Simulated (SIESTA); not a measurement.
The real-space grid cutoff converged on ZrC (I4mm, 2 atoms in the cell)

```
CELL_PARAMETERS angstrom
      0.00000     2.35705     2.35705
      2.35705     0.00000     2.35705
      2.35705     2.35705     0.00000
ATOMIC_POSITIONS crystal
  Zr 0.01061 0.01061 0.98939
  C  0.50000 0.50000 0.50000
```

Base method: GGA PBE, numerical atomic orbitals DZP, PseudoDojo PBE standard norm-conserving potentials (rewritten from UPF to PSML) (SIESTA).

Base settings: XC.functional = GGA; XC.authors = PBE; potentials = PseudoDojo PBE standard; PAO.BasisSize = DZP; PAO.EnergyShift = 0.01 Ry; MeshCutoff = 300 Ry; kgrid.MonkhorstPack = 4 4 4; OccupationFunction = FD; ElectronicTemperature = 0.1 eV; MaxSCFIterations = 150.

**The cutoff of the real-space grid**

The second cell is the first with its lattice scaled by 0.98.

The mesh stays at the base's, so the ladder's end is converged at best in this setting alone.

Only quantities that move along the ladder and can be compared are tabulated.

```csv
MeshCutoff,free energy less the last step's (meV/atom),energy of the compressed cell less the first (meV/atom),pressure (GPa),largest difference of a force vector from the last step's (eV/Å)
120 Ry (121 Ry used),-2.05,27.29,-1.01,0.023
180 Ry (215 Ry used),-0.01,27.69,-1.10,0.004
330 Ry (336 Ry used),0.03,28.14,-1.15,0.004
360 Ry (382 Ry used),-0.10,28.31,-1.10,0.002
405 Ry (484 Ry used),-0.03,28.21,-1.17,0.004
525 Ry (597 Ry used),0.02,28.18,-1.22,0.001
720 Ry (860 Ry used),0.00,28.25,-1.20,0.000
```

Coarsest MeshCutoff that holds the energy of the compressed cell less the first within 0.5 meV/atom of the last step, with all finer ones: 330 Ry (336 Ry used); the step before is off by 0.57 meV/atom.

Coarsest MeshCutoff that holds the forces within 0.005 eV/Å of the last step, with all finer ones: 180 Ry (215 Ry used); the step before is off by 0.023 eV/Å.

Coarsest MeshCutoff that holds the pressure within 0.05 GPa of the last step, with all finer ones: 405 Ry (484 Ry used); the step before is off by 0.10 GPa.

The energy difference between the two cells stays within 1 meV/atom of the last step's from 120 Ry on, the total only from 180 Ry on. At 120 Ry part of the error is common to both cells and cancels; at 180 Ry nothing is gained, as the difference is further off than the total.

**The same cutoff in other steps, with the same potentials**

The second cell is the first with its lattice scaled by 0.98.

The mesh stays at the base's, so the ladder's end is converged at best in this setting alone.

Only quantities that move along the ladder and can be compared are tabulated.

| MeshCutoff | free energy less the last step's (meV/atom) | energy of the compressed cell less the first (meV/atom) | pressure (GPa) |
|---|---|---|---|
| 135 Ry (149 Ry used) | -1.55 | 28.79 | -1.11 |
| 210 Ry (215 Ry used) | -0.01 | 27.69 | -1.10 |
| 255 Ry (336 Ry used) | 0.03 | 28.14 | -1.15 |
| 450 Ry (484 Ry used) | -0.03 | 28.21 | -1.17 |
| 600 Ry (860 Ry used) | 0.00 | 28.20 | -1.20 |

Coarsest MeshCutoff that holds the pressure within 0.05 GPa: not settled: the last two steps still differ by 0.04 GPa, over half the tolerance, so the ladder does not show it.

Coarsest MeshCutoff that holds the energy of the compressed cell less the first within 0.2 meV/atom of the last step, with all finer ones: 255 Ry (336 Ry used); the step before is off by 0.51 meV/atom.

Coarsest MeshCutoff that holds the free energy within 1 meV/atom of the last step, with all finer ones: 210 Ry (215 Ry used); the step before is off by 1.6 meV/atom.

The energy difference between the two cells stays within 1 meV/atom of the last step's from 135 Ry on, the total only from 210 Ry on. At 135 Ry part of the error is common to both cells and cancels; at 210 Ry the difference is further off than the total.

On the base run: the starting cell has typed, rounded lattice constants, without a prior relaxation at this level. Its lattice was rescaled by up to half a per cent. One atom was moved a little off its site on purpose. Values carry the incompleteness of an atom-centred basis. Without a gap this mesh is coarse (it stands for a supercell whose shortest vector is 13 Å).

Left out of this page: 5 runs of the series outside the window shown, repeating another row's setting, or not comparable.
